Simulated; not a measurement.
Start from GeS in the GeS type structure (space group Pnma, No. 62; a = 10.6609 Å, b = 3.6812 Å, c = 4.3557 Å; layered, stacked along the Cartesian x axis). Axes: x, y, z lie along a, b, c of the conventional cell.

Computed with PBE-D3(BJ) (PAW, no spin-orbit coupling).

For the base:

```
Property    Result
--------  --------
Pressure  0.00 GPa
```

It is then changed as follows: a pure shear with ε_xy = ε_yx = -0.0344, atoms relaxed at fixed cell.

**Question.** Predict the new pressure and energy relative to the base.

**Answer.** The pressure (mean of the normal stresses, compression positive) goes from zero to 0.38 GPa; the energy increases by 7.1 meV/atom.

The cells carry an imposed strain or load. No phonon test of stability was made. The program warned that a D3 coordination switch lies within reach, so dispersion energies are less smooth here.
